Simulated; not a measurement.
# W: point defects

Base system: an 8-atom supercell of W in the bcc (W type) structure (space group Im-3m, No. 229; a = 3.1543 Å) at its relaxed geometry.

One neutral defect a cell, atoms relaxed at fixed cell.

Method: PBEsol (PAW, no SOC).

```json
[
 {"variant": "perfect supercell", "largest displacement of a host atom from its site in the perfect cell": "–", "pressure": "-0.3 GPa"},
 {"variant": "W interstitial (started 1.66 Å from the nearest host atom)", "largest displacement of a host atom from its site in the perfect cell": "1.61 Å", "pressure": "80.9 GPa"},
 {"variant": "Ir on a W site", "largest displacement of a host atom from its site in the perfect cell": "0.06 Å", "pressure": "-2.6 GPa"},
 {"variant": "H interstitial (started 1.58 Å from the nearest host atom)", "largest displacement of a host atom from its site in the perfect cell": "?", "pressure": "?"},
 {"variant": "Li interstitial (started 1.58 Å from the nearest host atom)", "largest displacement of a host atom from its site in the perfect cell": "0.35 Å", "pressure": "25.7 GPa"},
 {"variant": "I on a W site", "largest displacement of a host atom from its site in the perfect cell": "0.06 Å", "pressure": "11.2 GPa"}
]
```

### Question
Some entries are withheld; estimate them.

### Answer

- H interstitial (started 1.58 Å from the nearest host atom), largest displacement of a host atom from its site in the perfect cell: 0.05 Å
- H interstitial (started 1.58 Å from the nearest host atom), pressure: 6.9 GPa

In so small a cell the defect repeats every few ångströms: this is an ordered compound, not a dilute defect. H and Li both started at the octahedral site: H moved to the tetrahedral site, while Li stayed and pushed its nearest W atoms away. Ir itself moved off the centre of its site, by more than any host atom did. All final runs are without spin polarisation.
